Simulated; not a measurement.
MnGaGe: response to strain

Base system: MnGaGe (space group P4/nmm, No. 129; ferromagnetic; a cell from a computed database, its experimental status unchecked).

```
CELL_PARAMETERS angstrom
      3.88011     0.00000     0.00000
      0.00000     3.88011     0.00000
      0.00000     0.00000     5.74593
ATOMIC_POSITIONS crystal
  Mn 0.00000 0.00000 0.00000
  Mn 0.50000 0.50000 0.00000
  Ga 0.00000 0.50000 0.70720
  Ga 0.50000 0.00000 0.29280
  Ge 0.00000 0.50000 0.27579
  Ge 0.50000 0.00000 0.72421
```

Cartesian axes are those of the cell as printed.

Strains are applied to the cell and any free atomic positions relax; under biaxial strain the out-of-plane vector relaxes too; under stress the whole cell relaxes.

The values are results of PBEsol, no SOC, not measurements.

Notes on the quantities. pressure: mean of the normal stresses, compression positive.

| case | shortest interatomic distance | pressure | largest site moment |
|---|---|---|---|
| base | 2.479 Å | 0.0 GPa | 1.71 μB |
| biaxial strain +1.30 %, plane normal [001], relaxed out of plane | 2.479 Å | -2.1 GPa | 1.68 μB |
| biaxial strain +3.27 %, plane normal [001], relaxed out of plane | 2.480 Å | -4.7 GPa | 1.60 μB |
| tensor shear ε_xz = +1.76 % | 2.480 Å | 0.1 GPa | 1.71 μB |
| uniaxial stress, 2 GPa tension along z | 2.494 Å | – | 1.76 μB |

The magnetic state is the one reached from the starting moments; the real material's order can differ, and small cells can't hold many antiferromagnetic ones. Without a gap, meshes like the base's 12×12×8 leave anisotropic stresses uncertain by several tenths of a GPa, and small strain energies with them. Beyond what the load breaks, stability against distortions was not tested.
